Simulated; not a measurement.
Surface: Si(111) 1x1 surface, 6 top atoms, 3 bilayers, bottom bilayer H-capped and fixed, every top atom capped by F; cell 11.5 x 6.6 Å; about 7 Å thick over the host's atoms, 18 atoms held. Level of theory: PBE-D3(BJ) (plane waves to 420 eV, PAW). k mesh 1 x 2 x 1. The slab states were run without spin polarisation. Slab thickness, cell and mesh are as stated and are not converged limits. Electronic energies at 0 K: ends relaxed, saddle points by climbing-image NEB or a search from the band's top, no zero-point energy. A partial Hessian shows a single imaginary mode at the top, within the atoms moved. The ends were relaxed from one prepared geometry each.

Consider this step: SiH2 inserts into the Si-F bond. Bonds to break: Si(17)-F(31). Bonds to form or keep: Si(17)-Si(b0), F(31)-Si(b0).

Relaxed start, atoms near the reaction:

```
atom    x (Å)  y (Å)   z (Å)
------  -----  -----  ------
Si(1)   1.879  3.321   9.511
F(15)   1.719  3.240  11.125
Si(16)  3.837  6.702   9.517
Si(17)  5.787  3.321   9.466
Si(18)  5.778  1.098   8.752
Si(19)  3.830  4.452   8.878
Si(20)  5.753  1.116   6.401
Si(21)  3.822  4.436   6.478
F(30)   3.713  6.956  11.146
F(31)   5.913  3.175  11.153
Si(32)  7.705  0.028   9.521
Si(33)  9.601  3.335   9.487
Si(35)  7.690  4.454   8.753
Si(37)  7.661  4.448   6.401
F(46)   7.865  6.772  11.135
F(47)   9.595  3.338  11.111
Si(b0)  5.099  4.965  12.081
H(b1)   3.859  4.467  11.309
H(b2)   5.704  5.550  10.760
```

Question: What does the calculation give for this step?

Answer: Barrier 0.16 eV forward and 2.47 eV back, reaction energy -2.31 eV. The lowest arrangement found with the same atoms is the inserted product itself.

Question: How long are the bonds that change, at the top of the path?

Answer: 
```json
[
 {"pair": "Si(17)-F(31)", "start (Å)": "1.70", "top (Å)": "1.81", "end (Å)": "3.25"},
 {"pair": "Si(17)-Si(b0)", "start (Å)": "3.17", "top (Å)": "2.74", "end (Å)": "2.36"},
 {"pair": "F(31)-Si(b0)", "start (Å)": "2.17", "top (Å)": "1.99", "end (Å)": "1.61"}
]
```
